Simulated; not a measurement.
A stack in vacuum: GaN-ML (1×1) on ZnO-ML (1×1), started at parallel, no shift (facing Ga atop Zn and N atop O, held by symmetry; ZnO-ML and GaN-ML a predicted or substrate-bound sheet, here free; layers strained to one cell).

Methods: PBE+D3(BJ) (plane waves to 420 eV, PAW); PBE+D3(BJ) with spin-orbit coupling (plane waves to 420 eV, PAW); HSE06 (plane waves to 420 eV, PAW). Geometries and values that name no level are of the first. Values not marked SOC have no spin–orbit coupling; PBE gaps are too small against experiment. Its k-point mesh 12×12×1, Fermi–Dirac width 0.01 eV. HSE06 ran on meshes of its own (9×9×1); its edges and gaps are taken over the mesh and over extra points off it, mostly where PBE has its edges. A dipole correction is on.

Question: Predict its spacing, binding, gap and band alignment.

Answer: The gap between facing atomic planes comes out as 3.70 Å, the step of the vacuum level across the stack (top less bottom) comes out as -0.09 eV and the in-plane strain of GaN-ML against the same sheet relaxed alone is +2.0 %. The interaction energy of the frozen layers is -11.8 meV/Å² and the interaction energy without the D3 term at this geometry comes out as +2.7 meV/Å². The PBE gap over the mesh and listed points off it comes out as 1.24 eV, direct, the valence and conduction edges under the vacuum level of the lower face is 5.24 and 4.00 eV and the HSE06 gap at the same geometry comes out as 2.69 eV. The PBE+SOC gap at the same geometry is 1.21 eV, the valence and conduction offsets, upper less lower, from the shift of the potential inside the sheets is -0.21 and -0.05 eV and the pair of offsets from the separate layers' vacuum levels is -0.18 and -0.02 eV.
